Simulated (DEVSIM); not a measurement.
abrupt GaP n-p junction

System: abrupt GaP n-p junction, at 300 K.

| layer (left to right) | material | thickness (μm) | Nd (cm⁻³) | Na (cm⁻³) | τn (s) | τp (s) |
|---|---|---|---|---|---|---|
| 1 | GaP | 2.60 | 4.7e17 | - | 2.3e-6 | 2.3e-6 |
| 2 | GaP | 0.410 | - | 2.3e15 | 2.3e-6 | 2.3e-6 |

Left contact: ohmic. Right contact: ohmic. Voltage is applied to the left contact. Recombination: SRH at mid-gap, Auger. Mobility is μmin + (μ − μmin)/(1 + (N/Nref)^α).

This is a model device: material constants are rounded textbook-type values typed into the input, and sizes, dopings and lifetimes were drawn at random. Values at 300 K.

| parameter | GaP |
|---|---|
| gap (eV) | 2.26 |
| affinity (eV) | 3.8 |
| permittivity | 11.1 |
| Nc (cm⁻³) | 1.8e19 |
| Nv (cm⁻³) | 1.9e19 |
| μn (cm²/Vs) | 250 |
| μp (cm²/Vs) | 150 |
| μn,min | 10 |
| μp,min | 10 |
| Nref,n | 4.4e18 |
| Nref,p | 1e18 |
| αn | 0.8 |
| αp | 0.85 |
| Cn (cm⁶/s) | 1e-30 |
| Cp (cm⁶/s) | 1e-30 |

Simulated with DEVSIM: 1D drift-diffusion, Boltzmann statistics, complete ionisation; no tunnelling, impact ionisation, image-force lowering or self-heating.

| Item | Result |
|---|---|
| Potential step across the device at zero bias | 1.933 V |
| Largest field in the device at zero bias | 60000 V/cm |
| Dark forward voltage at 1 A/cm² | 1.661 V |
| Dark forward voltage at 100 A/cm² | 1.815 V |

Small-signal capacitance in reverse bias (quasi-static):

| V (V) | C (nF/cm²) |
|---|---|
| 0.1 | 23.6 |
| 0.25 | 23.6 |
| 0.5 | 23.5 |
| 0.75 | 23.5 |
| 1 | 23.4 |
| 1.5 | 23.3 |
| 2 | 23.2 |
| 2.5 | 23.1 |
| 3.25 | 23.0 |
| 4 | 22.9 |
| 5 | 22.7 |

Dark forward current:

```
V (V)  J (A/cm²)
-----  ---------
-0.70   -1.4e-13
-0.80   -1.1e-12
-0.90   -9.5e-12
-1.00   -1.2e-10
-1.10    -2.9e-9
-1.20    -9.9e-8
-1.30    -3.6e-6
-1.40   -0.00013
-1.50    -0.0043
-1.60      -0.13
-1.70       -3.5
-1.80        -69
-1.90       -640
-2.00      -2600
```
